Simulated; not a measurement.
Starting geometry of a relaxation of a model of amorphous Al₃₀O₄₈H₆, as a machine-learned potential (CHGNet) left it. It is a model cell: composition and starting density were chosen by hand, and all elements were melted together.

```
Al5HO8
1.0
    9.55513     0.00000     0.00000
    0.00000     9.55513     0.00000
    0.00000     0.00000     9.55513
Al O H
30 48 6
Direct
  0.30627   0.47329   0.67016
  0.08250   0.90462   0.73911
  0.99925   0.89087   0.26459
  0.13658   0.58318   0.17087
  0.58011   0.59946   0.84956
  0.43638   0.07788   0.11002
  0.81688   0.10717   0.14918
  0.56517   0.28244   0.69426
  0.00892   0.19826   0.61009
  0.55318   0.77633   0.57057
  0.05890   0.59790   0.64111
  0.79781   0.00523   0.47195
  0.10474   0.08289   0.00134
  0.82858   0.72334   0.10132
  0.65107   0.91161   0.99814
  0.48880   0.02117   0.45202
  0.80623   0.08930   0.80533
  0.16265   0.11925   0.29664
  0.62152   0.57394   0.29497
  0.22538   0.79585   0.44719
  0.07441   0.39372   0.86982
  0.63701   0.28526   0.00282
  0.75525   0.56092   0.58836
  0.35242   0.83877   0.89802
  0.15699   0.37512   0.43445
  0.64884   0.27599   0.41622
  0.44171   0.56944   0.06468
  0.90403   0.43403   0.16543
  0.26900   0.18027   0.74802
  0.39434   0.33992   0.21309
  0.90647   0.89646   0.78830
  0.55483   0.39577   0.30199
  0.75893   0.14032   0.34379
  0.85054   0.10430   0.62105
  0.58800   0.47424   0.99005
  0.24634   0.08319   0.12368
  0.92333   0.10708   0.95004
  0.70119   0.72537   0.96384
  0.01403   0.73722   0.14762
  0.78702   0.57556   0.20760
  0.89456   0.61398   0.73825
  0.69767   0.25278   0.82665
  0.25212   0.30617   0.61239
  0.44274   0.15072   0.77722
  0.40022   0.84920   0.47217
  0.47845   0.45377   0.72817
  0.41697   0.84539   0.72232
  0.04816   0.22035   0.43258
  0.04514   0.46417   0.28947
  0.45697   0.25899   0.06381
  0.17530   0.23747   0.90281
  0.49589   0.66714   0.20627
  0.17997   0.91474   0.90056
  0.13532   0.06862   0.67373
  0.20961   0.54105   0.51924
  0.29421   0.48056   0.12687
  0.01706   0.48429   0.02480
  0.24354   0.69340   0.28802
  0.65550   0.97517   0.81796
  0.69879   0.38334   0.56253
  0.26932   0.27737   0.32480
  0.40927   0.66401   0.91327
  0.46163   0.91725   0.01984
  0.79410   0.29925   0.12027
  0.46635   0.07724   0.28723
  0.63730   0.93323   0.52035
  0.63981   0.64743   0.45689
  0.12956   0.77664   0.61378
  0.89835   0.87114   0.41099
  0.98568   0.34306   0.71740
  0.17299   0.53325   0.78649
  0.15782   0.94382   0.36047
  0.52941   0.18840   0.52913
  0.64906   0.09566   0.06051
  0.92654   0.56891   0.50548
  0.64339   0.67450   0.69897
  0.79325   0.90135   0.13837
  0.00302   0.06917   0.18936
  0.56733   0.03172   0.79931
  0.95610   0.54009   0.41000
  0.34912   0.68810   0.26570
  0.36618   0.91416   0.66716
  0.85163   0.81284   0.76572
  0.87802   0.60016   0.83730
```

These are PBE, scalar-relativistic without spin-orbit coupling (plane waves to 420 eV, PAW) values and carry that method's errors. Sampling: the zone centre alone; Fermi-Dirac width 0.02 eV; no spin polarisation. The cell may change its volume and shape.

Neighbours within Al-Al 2.66 Å, Al-O 2.28 Å, Al-H 1.82 Å, O-O 1.58 Å, O-H 1.24 Å, H-H 0.90 Å count as bonded. Two cations that share two anions don't count as bonded, nor two that share one unless they lie closer than Al-Al 2.59 Å.

Problem. What does the relaxation do?

Solution. The energy falls by 30 meV/atom in 32 steps, and the largest force component goes from 0.37 to 0.009 eV/Å. Self-consistency was reached. The volume changes by +7.0 %, to 933.0 Å³ (the energy change holds a step of up to some meV/atom where a fresh plane-wave basis is taken at the new cell). Stress components of up to 0.1 GPa stay. Mean coordination at one set of cut-offs (metal atoms count anions alone where O, N, F or Cl are present): Al 4.50 to 4.37, O 2.94 to 2.85, H 1.00 to 1.00.

Problem. How do the atoms move (Å, apart from the cell's own change and a common shift)?

Solution. 
```json
[
 {"atom": "H82", "dx": "0.78", "dy": "0.54", "dz": "0.56"},
 {"atom": "Al5", "dx": "-0.48", "dy": "-0.47", "dz": "-0.22"},
 {"atom": "H84", "dx": "-0.29", "dy": "0.55", "dz": "-0.28"},
 {"atom": "O76", "dx": "-0.35", "dy": "-0.34", "dz": "0.06"},
 {"atom": "O37", "dx": "0.30", "dy": "0.20", "dz": "-0.28"},
 {"atom": "O46", "dx": "-0.31", "dy": "-0.31", "dz": "0.01"},
 {"atom": "O58", "dx": "0.06", "dy": "-0.12", "dz": "0.41"},
 {"atom": "O38", "dx": "0.41", "dy": "0.13", "dz": "0.06"},
 {"atom": "Al13", "dx": "0.22", "dy": "0.19", "dz": "-0.32"},
 {"atom": "O53", "dx": "0.27", "dy": "0.21", "dz": "-0.21"},
 {"atom": "Al1", "dx": "-0.30", "dy": "-0.25", "dz": "-0.07"},
 {"atom": "O57", "dx": "-0.29", "dy": "-0.21", "dz": "-0.17"},
 {"atom": "Al4", "dx": "0.07", "dy": "0.04", "dz": "0.38"},
 {"atom": "Al7", "dx": "-0.12", "dy": "0.07", "dz": "0.36"},
 {"atom": "H83", "dx": "0.27", "dy": "0.15", "dz": "-0.21"},
 {"atom": "O47", "dx": "0.30", "dy": "0.18", "dz": "0.10"},
 {"atom": "O41", "dx": "-0.18", "dy": "0.22", "dz": "-0.21"},
 {"atom": "O44", "dx": "-0.02", "dy": "-0.23", "dz": "-0.24"},
 {"atom": "H79", "dx": "0.29", "dy": "-0.04", "dz": "0.14"},
 {"atom": "O77", "dx": "0.11", "dy": "-0.01", "dz": "0.29"},
 {"atom": "O59", "dx": "0.29", "dy": "-0.03", "dz": "0.08"},
 {"atom": "O55", "dx": "-0.21", "dy": "-0.22", "dz": "0.01"},
 {"atom": "O51", "dx": "0.14", "dy": "0.09", "dz": "-0.24"},
 {"atom": "O65", "dx": "0.00", "dy": "-0.29", "dz": "-0.02"},
 {"atom": "O71", "dx": "-0.24", "dy": "-0.06", "dz": "-0.13"},
 {"atom": "Al20", "dx": "0.01", "dy": "0.27", "dz": "0.05"},
 {"atom": "Al24", "dx": "0.25", "dy": "0.10", "dz": "-0.05"},
 {"atom": "Al15", "dx": "0.27", "dy": "0.03", "dz": "0.02"},
 {"atom": "O31", "dx": "0.26", "dy": "0.05", "dz": "-0.05"},
 {"atom": "O43", "dx": "-0.07", "dy": "-0.21", "dz": "-0.15"},
 {"atom": "O74", "dx": "0.26", "dy": "-0.01", "dz": "-0.02"},
 {"atom": "Al8", "dx": "-0.10", "dy": "-0.24", "dz": "-0.02"},
 {"atom": "H81", "dx": "-0.01", "dy": "-0.03", "dz": "0.25"},
 {"atom": "O50", "dx": "0.06", "dy": "-0.09", "dz": "0.22"},
 {"atom": "O63", "dx": "0.21", "dy": "0.10", "dz": "-0.06"},
 {"atom": "O69", "dx": "0.20", "dy": "0.10", "dz": "0.07"},
 {"atom": "Al2", "dx": "0.20", "dy": "0.05", "dz": "-0.10"},
 {"atom": "Al21", "dx": "-0.17", "dy": "-0.02", "dz": "-0.15"},
 {"atom": "Al29", "dx": "-0.04", "dy": "-0.09", "dz": "-0.21"},
 {"atom": "H80", "dx": "-0.22", "dy": "0.03", "dz": "-0.03"},
 {"atom": "O75", "dx": "-0.12", "dy": "-0.19", "dz": "-0.02"},
 {"atom": "O39", "dx": "0.09", "dy": "-0.08", "dz": "0.19"},
 {"atom": "O45", "dx": "-0.01", "dy": "0.14", "dz": "0.17"},
 {"atom": "O72", "dx": "0.05", "dy": "0.06", "dz": "-0.20"},
 {"atom": "O33", "dx": "-0.12", "dy": "-0.02", "dz": "0.16"},
 {"atom": "O35", "dx": "-0.16", "dy": "-0.08", "dz": "-0.09"},
 {"atom": "Al14", "dx": "0.09", "dy": "-0.03", "dz": "0.17"},
 {"atom": "Al11", "dx": "-0.11", "dy": "0.09", "dz": "-0.13"},
 {"atom": "O64", "dx": "-0.10", "dy": "0.01", "dz": "0.17"},
 {"atom": "O54", "dx": "0.00", "dy": "-0.04", "dz": "-0.19"},
 {"atom": "O42", "dx": "-0.15", "dy": "-0.11", "dz": "0.03"},
 {"atom": "Al18", "dx": "-0.10", "dy": "0.02", "dz": "-0.16"},
 {"atom": "O70", "dx": "-0.14", "dy": "-0.07", "dz": "-0.09"},
 {"atom": "Al26", "dx": "-0.13", "dy": "0.05", "dz": "0.11"},
 {"atom": "O56", "dx": "0.05", "dy": "0.16", "dz": "0.06"},
 {"atom": "O32", "dx": "-0.08", "dy": "0.09", "dz": "0.12"},
 {"atom": "Al25", "dx": "-0.11", "dy": "-0.10", "dz": "-0.07"},
 {"atom": "Al17", "dx": "0.16", "dy": "0.01", "dz": "-0.01"},
 {"atom": "O78", "dx": "-0.13", "dy": "0.06", "dz": "0.06"},
 {"atom": "Al10", "dx": "-0.02", "dy": "0.04", "dz": "0.15"},
 {"atom": "Al9", "dx": "-0.09", "dy": "-0.03", "dz": "-0.12"},
 {"atom": "O36", "dx": "-0.07", "dy": "0.08", "dz": "-0.10"},
 {"atom": "Al23", "dx": "-0.10", "dy": "-0.10", "dz": "0.05"},
 {"atom": "O60", "dx": "-0.11", "dy": "-0.05", "dz": "0.08"},
 {"atom": "O61", "dx": "-0.04", "dy": "-0.01", "dz": "-0.13"},
 {"atom": "Al3", "dx": "-0.09", "dy": "0.10", "dz": "-0.03"},
 {"atom": "Al30", "dx": "-0.03", "dy": "0.12", "dz": "0.05"},
 {"atom": "Al28", "dx": "-0.02", "dy": "-0.03", "dz": "-0.13"},
 {"atom": "Al6", "dx": "-0.06", "dy": "-0.05", "dz": "0.11"},
 {"atom": "Al27", "dx": "0.00", "dy": "0.12", "dz": "0.02"},
 {"atom": "O49", "dx": "-0.01", "dy": "-0.05", "dz": "-0.11"},
 {"atom": "O68", "dx": "0.08", "dy": "-0.03", "dz": "-0.08"},
 {"atom": "O66", "dx": "0.03", "dy": "-0.07", "dz": "0.08"},
 {"atom": "Al12", "dx": "-0.03", "dy": "-0.05", "dz": "0.09"},
 {"atom": "Al22", "dx": "-0.01", "dy": "-0.08", "dz": "0.06"},
 {"atom": "O62", "dx": "-0.09", "dy": "0.03", "dz": "0.03"},
 {"atom": "Al19", "dx": "-0.01", "dy": "0.06", "dz": "0.07"},
 {"atom": "O73", "dx": "-0.05", "dy": "-0.02", "dz": "-0.08"},
 {"atom": "O67", "dx": "-0.01", "dy": "0.01", "dz": "0.09"},
 {"atom": "O48", "dx": "-0.06", "dy": "0.01", "dz": "-0.05"},
 {"atom": "Al16", "dx": "0.04", "dy": "-0.06", "dz": "-0.04"},
 {"atom": "O40", "dx": "-0.03", "dy": "0.02", "dz": "0.04"},
 {"atom": "O52", "dx": "-0.02", "dy": "0.04", "dz": "0.03"},
 {"atom": "O34", "dx": "-0.02", "dy": "-0.01", "dz": "0.01"}
]
```
